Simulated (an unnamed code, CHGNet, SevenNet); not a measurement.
# BaSi2 (P-3m1, No. 164, 3 atoms in the cell; start mp-7655; the layered high-pressure form, not the orthorhombic phase stable at ambient pressure): properties by level of theory

| level (code) | lattice parameter a (Å) | lattice parameter c (Å) | formation enthalpy (eV/atom) |
|---|---|---|---|
| CHGNet 0.3.0 | 4.058 | 5.446 | -0.402 |
| SevenNet-l3i5 | 4.070 | 5.414 | -0.359 |
| PBE (unnamed code) | 4.071 | ? | ? |
| PBE-D4 (unnamed code) | 4.031 | 5.259 | ? |

Task: Some entries are withheld; supply them.

Result: 
- PBE (unnamed code), lattice parameter c (Å): 5.335
- PBE (unnamed code), formation enthalpy (eV/atom): -0.370
- PBE-D4 (unnamed code), formation enthalpy (eV/atom): -0.387

Caveats: the energies of CHGNet 0.3.0 can hold anion corrections fitted to measured formation enthalpies (CHGNet 0.3.0); the relaxation could not lower the start's symmetry, so the cell can be a saddle point above a distorted one (CHGNet 0.3.0, SevenNet-l3i5, PBE, PBE-D4); a distance in the relaxed structure lies near a switch of the dispersion term, which can move the cell (PBE-D4). The unnamed code's density-functional and Hartree–Fock values are scalar-relativistic unless marked +SOC, with PAW data made under PBE.

Computed values are for the static lattice.

A start named mp-… is a Materials Project structure, which need not be a measured phase.
